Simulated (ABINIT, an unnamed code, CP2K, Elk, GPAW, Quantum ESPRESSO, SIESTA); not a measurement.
## Code comparison for Cl2 (Cmce, 4 atoms in the cell)

Self-consistent single point.

```xyz
4
Lattice="3.2325 -2.0375 0.0000 3.2325 2.0375 0.0000 0.0000 0.0000 8.3209" Properties=species:S:1:pos:R:3 pbc="T T T"
Cl     3.2325    -1.5708     5.0321
Cl     3.2325     1.5708     3.2888
Cl     3.2325    -0.4667     0.8716
Cl     3.2325     0.4667     7.4493
```

Shared settings, as the unnamed code writes them: kpoints.mp_grid.grid = 9 9 4; scf.occupations.method = fermi_dirac; scf.occupations.width = 0.05 eV. Potentials and cutoffs stand in the table.

```csv
code,model,pressure (GPa),largest force (eV/Å),gap on the mesh (eV),cutoff
SIESTA,"GGA PBEsol, numerical atomic orbitals DZP, PseudoDojo PBEsol standard norm-conserving potentials (rewritten from UPF to PSML)",-1.92,1.498,2.360,grid 300 Ry
Quantum ESPRESSO,"PBEsol, SSSP 1.1.2 efficiency (PBE) pseudopotentials",1.00,0.726,2.299,40 Ry
unnamed code,"PBEsol, PAW files made with PBE",0.96,0.703,2.288,420 eV
CP2K,"PBEsol, GPW, DZVP-MOLOPT-SR-GTH basis, GTH-PBE potentials (GTH_POTENTIALS)",1.22,0.903,2.179,grid 400 Ry
Elk,"PBEsol, all-electron FP-LAPW, Elk's shipped species files, default APW+lo basis",–,–,2.271,default
ABINIT,"PBEsol, PAW (JTH v2.0 PBE PAW, files made for PBE)",1.08,0.720,2.288,26 Ha
GPAW,"PBEsol, GPAW PAW datasets PBEsol (made by gpaw-setup)",1.00,0.787,2.286,600 eV
```

A dash marks a value that a program does not give, or that is left out as unsure.

Gaps are read on the mesh.

The spread over the programs that give each value: pressure within 3.14 GPa; largest force within 0.795 eV/Å; gap on the mesh within 0.181 eV.

SIESTA and CP2K use small atom-centred bases, whose incompleteness enters pressures, forces and empty levels differently from a plane-wave cutoff. Elk treats all electrons, but the usual bases taken here (sphere radii, linearisation, local orbitals, empty states) were not tested for convergence, so the values are no reference for the others. The unnamed code's pressure is given at a fixed set of plane waves, as the other plane-wave codes print theirs. In the pressure, SIESTA (by 2.91) lies more than 1 GPa from the median of the plane-wave programs. In the largest force, SIESTA and CP2K lie more than 0.08 eV/Å from the median of the plane-wave programs.

The starting cell comes from a database of computed structures (which also holds hypothetical and non-ambient phases and stackings), without a prior relaxation at this level. Its lattice was rescaled by a random factor within 2.5 % of one.

Keys are those of the unnamed code.
